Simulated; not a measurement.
Step 8 of a relaxation of a melt-quenched model of amorphous Si₂₈C₁₆N₂₄O₄H₈. It is a model cell: composition and starting density were chosen by hand, and all elements were melted together.

```yaml
crystal:
  lattice:
    - [10.00842, 0.00000, 0.00000]
    - [0.00000, 10.00842, 0.00000]
    - [0.00000, 0.00000, 10.00842]
  atoms:
    - { symbol: Si, position: [0.17653, 0.18912, 0.52794] }
    - { symbol: Si, position: [0.79673, 0.09536, 0.06923] }
    - { symbol: Si, position: [0.87501, 0.00814, 0.79200] }
    - { symbol: Si, position: [0.62760, 0.79405, 0.81823] }
    - { symbol: Si, position: [0.97093, 0.37754, 0.57669] }
    - { symbol: Si, position: [0.10721, 0.18382, 0.92214] }
    - { symbol: Si, position: [0.10166, 0.83210, 0.80228] }
    - { symbol: Si, position: [0.77602, 0.71989, 0.23326] }
    - { symbol: Si, position: [0.87305, 0.98669, 0.35654] }
    - { symbol: Si, position: [0.77373, 0.14633, 0.55733] }
    - { symbol: Si, position: [0.35236, 0.34306, 0.01252] }
    - { symbol: Si, position: [0.05577, 0.15550, 0.21736] }
    - { symbol: Si, position: [0.88021, 0.69165, 0.99486] }
    - { symbol: Si, position: [0.67314, 0.66050, 0.53300] }
    - { symbol: Si, position: [0.64021, 0.91904, 0.44153] }
    - { symbol: Si, position: [0.28831, 0.46012, 0.50431] }
    - { symbol: Si, position: [0.15410, 0.94919, 0.46237] }
    - { symbol: Si, position: [0.35163, 0.93514, 0.83927] }
    - { symbol: Si, position: [0.07565, 0.60922, 0.71432] }
    - { symbol: Si, position: [0.13931, 0.67643, 0.50044] }
    - { symbol: Si, position: [0.46370, 0.18798, 0.66597] }
    - { symbol: Si, position: [0.39649, 0.28683, 0.26438] }
    - { symbol: Si, position: [0.48707, 0.05740, 0.12007] }
    - { symbol: Si, position: [0.40693, 0.75869, 0.59293] }
    - { symbol: Si, position: [0.21222, 0.55688, 0.21644] }
    - { symbol: Si, position: [0.78011, 0.45609, 0.77314] }
    - { symbol: Si, position: [0.90037, 0.79150, 0.63120] }
    - { symbol: Si, position: [0.83447, 0.41559, 0.05740] }
    - { symbol: C, position: [0.16928, 0.10269, 0.35853] }
    - { symbol: C, position: [0.56391, 0.07782, 0.40348] }
    - { symbol: C, position: [0.67301, 0.87652, 0.99289] }
    - { symbol: C, position: [0.02440, 0.95663, 0.69200] }
    - { symbol: C, position: [0.97914, 0.76196, 0.45594] }
    - { symbol: C, position: [0.59319, 0.12224, 0.54031] }
    - { symbol: C, position: [0.37463, 0.31672, 0.44042] }
    - { symbol: C, position: [0.69317, 0.59412, 0.34729] }
    - { symbol: C, position: [0.78995, 0.26564, 0.83094] }
    - { symbol: C, position: [0.54463, 0.54675, 0.62253] }
    - { symbol: C, position: [0.80650, 0.25395, 0.97358] }
    - { symbol: C, position: [0.50780, 0.35407, 0.77423] }
    - { symbol: C, position: [0.59981, 0.45260, 0.70556] }
    - { symbol: C, position: [0.37519, 0.93184, 0.03259] }
    - { symbol: C, position: [0.97772, 0.42275, 0.18422] }
    - { symbol: C, position: [0.02216, 0.55429, 0.18405] }
    - { symbol: N, position: [0.32330, 0.42740, 0.16579] }
    - { symbol: N, position: [0.34811, 0.21079, 0.54125] }
    - { symbol: N, position: [0.45825, 0.39188, 0.88556] }
    - { symbol: N, position: [0.42762, 0.21718, 0.10129] }
    - { symbol: N, position: [0.45294, 0.82522, 0.75124] }
    - { symbol: N, position: [0.92303, 0.50236, 0.67909] }
    - { symbol: N, position: [0.64604, 0.00437, 0.06095] }
    - { symbol: N, position: [0.92769, 0.65718, 0.15862] }
    - { symbol: N, position: [0.11035, 0.03992, 0.60896] }
    - { symbol: N, position: [0.21443, 0.56650, 0.39060] }
    - { symbol: N, position: [0.54786, 0.79132, 0.49636] }
    - { symbol: N, position: [0.13670, 0.35723, 0.56163] }
    - { symbol: N, position: [0.86079, 0.27992, 0.50933] }
    - { symbol: N, position: [0.48580, 0.10894, 0.30166] }
    - { symbol: N, position: [0.82560, 0.53529, 0.92956] }
    - { symbol: N, position: [0.89263, 0.08354, 0.21273] }
    - { symbol: N, position: [0.40778, 0.57494, 0.59089] }
    - { symbol: N, position: [0.04274, 0.31973, 0.22742] }
    - { symbol: N, position: [0.79190, 0.15551, 0.74894] }
    - { symbol: N, position: [0.75513, 0.86561, 0.32686] }
    - { symbol: N, position: [0.74895, 0.78783, 0.06344] }
    - { symbol: N, position: [0.25188, 0.81313, 0.52163] }
    - { symbol: N, position: [0.77969, 0.86984, 0.74539] }
    - { symbol: N, position: [0.01391, 0.88381, 0.38483] }
    - { symbol: O, position: [0.99610, 0.79009, 0.93140] }
    - { symbol: O, position: [0.11792, 0.10509, 0.06935] }
    - { symbol: O, position: [0.38789, 0.08805, 0.78130] }
    - { symbol: O, position: [0.20854, 0.31304, 0.93410] }
    - { symbol: H, position: [0.26950, 0.10735, 0.31359] }
    - { symbol: H, position: [0.58619, 0.57982, 0.32250] }
    - { symbol: H, position: [0.40399, 0.82815, 0.05696] }
    - { symbol: H, position: [0.91903, 0.68853, 0.39765] }
    - { symbol: H, position: [0.88173, 0.00715, 0.95392] }
    - { symbol: H, position: [0.26584, 0.68382, 0.15751] }
    - { symbol: H, position: [0.74076, 0.49493, 0.34237] }
    - { symbol: H, position: [0.27359, 0.94503, 0.07279] }
```

The numbers are results of PBE, scalar-relativistic without spin-orbit coupling (plane waves to 420 eV, PAW), not measurements. Sampling: the zone centre alone; Fermi-Dirac width 0.02 eV; no spin polarisation.

Problem. What forces act on the atoms?

Solution. 
```tsv
atom	Fx	Fy	Fz
Si1	0.09	-0.24	0.35
Si2	0.12	-0.07	0.12
Si3	-0.16	-0.34	-0.44
Si4	-0.12	0.09	0.03
Si5	0.13	-0.29	-0.26
Si6	0.04	-0.01	-0.01
Si7	0.96	-1.07	1.06
Si8	0.17	0.06	-0.02
Si9	-0.02	0.05	0.12
Si10	0.04	-0.02	0.02
Si11	-0.11	0.00	-0.06
Si12	0.13	-0.14	-0.10
Si13	-0.04	0.13	0.17
Si14	-0.15	0.01	-0.17
Si15	0.02	0.22	-0.08
Si16	0.04	0.00	-0.06
Si17	-0.21	0.19	0.17
Si18	-0.31	-0.29	0.19
Si19	-0.49	0.21	-0.35
Si20	0.01	0.01	-0.19
Si21	-0.26	-0.14	0.08
Si22	-0.02	-0.09	0.09
Si23	-0.16	-0.11	-0.03
Si24	-0.03	0.00	0.09
Si25	0.06	0.07	-0.03
Si26	-0.08	-0.15	0.20
Si27	-0.22	-0.58	-0.18
Si28	-0.06	-0.17	-0.11
C29	0.00	-0.08	-0.08
C30	-0.19	-0.01	-0.26
C31	-0.24	0.15	-0.06
C32	-0.84	0.99	-0.26
C33	-0.07	0.03	-0.14
C34	-0.02	0.04	0.11
C35	0.09	0.03	-0.10
C36	-0.21	-0.08	-0.01
C37	0.47	0.07	0.78
C38	0.13	-0.03	0.09
C39	-0.16	0.20	-0.38
C40	0.00	0.04	0.08
C41	-0.05	0.17	-0.17
C42	-0.03	0.01	0.10
C43	0.13	-0.06	0.12
C44	-0.08	-0.05	0.01
N45	-0.04	0.10	-0.02
N46	-0.04	0.09	-0.07
N47	-0.01	-0.06	0.00
N48	0.18	0.04	-0.04
N49	0.32	0.02	-0.13
N50	0.15	-0.19	0.26
N51	0.05	-0.04	-0.05
N52	-0.01	-0.08	-0.08
N53	0.02	0.43	-0.64
N54	-0.01	0.06	0.15
N55	0.18	-0.19	0.15
N56	0.03	0.12	0.10
N57	-0.01	0.02	-0.15
N58	0.17	0.09	0.14
N59	0.02	-0.04	-0.14
N60	-0.01	0.04	-0.16
N61	-0.02	0.11	-0.05
N62	0.00	0.10	0.00
N63	0.15	-0.03	0.00
N64	-0.17	-0.22	-0.01
N65	0.23	-0.13	0.01
N66	0.03	-0.14	0.07
N67	0.03	0.22	0.06
N68	-0.09	-0.11	0.01
O69	-0.19	0.12	-0.13
O70	-0.10	0.17	0.11
O71	0.41	0.27	-0.18
O72	0.04	0.08	0.13
H73	0.01	0.09	0.01
H74	0.14	-0.04	-0.05
H75	0.03	0.05	-0.03
H76	0.16	0.24	0.29
H77	0.04	0.03	0.01
H78	-0.07	-0.06	0.02
H79	0.00	0.10	-0.02
H80	0.08	-0.01	-0.03
```
(forces in eV/Å)
